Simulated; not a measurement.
## SiC, element substitutions

Consider SiC in the wurtzite structure (space group P6_3mc, No. 186; a = 3.075 Å, c = 5.049 Å).

Each row replaces one element on all its sites; cell and atoms are relaxed.

Computed with r2SCAN/PAW, without spin-orbit coupling, earlier PAW set.

```
change   band gap         space group  volume per atom
-------  --------  ------------------  ---------------
base      2.65 eV    P6_3mc (No. 186)         10.34 Å³
Si → S    2.78 eV    P6_3mc (No. 186)         30.08 Å³
C → N        zero    P6_3mc (No. 186)          9.61 Å³
Si → Mn      zero  P6_3/mmc (No. 194)         10.30 Å³
```

Other magnetic orders, which the real material may have, were not ruled out. No phonon test of stability was made. As relaxed here, CS, SiN and MnC are hypothetical phases, not in the database extracts checked. Spin-polarised in the final run: MnC, with parallel Mn moments; the other runs are not. CS came apart on relaxing into separate CS molecules (one C–S bond of 1.53 Å per atom), so its gap and volume are those of a loose molecular crystal, not of wurtzite. MnC went over to a structure with five neighbours per atom. SiN stretched along c but kept four neighbours per atom.
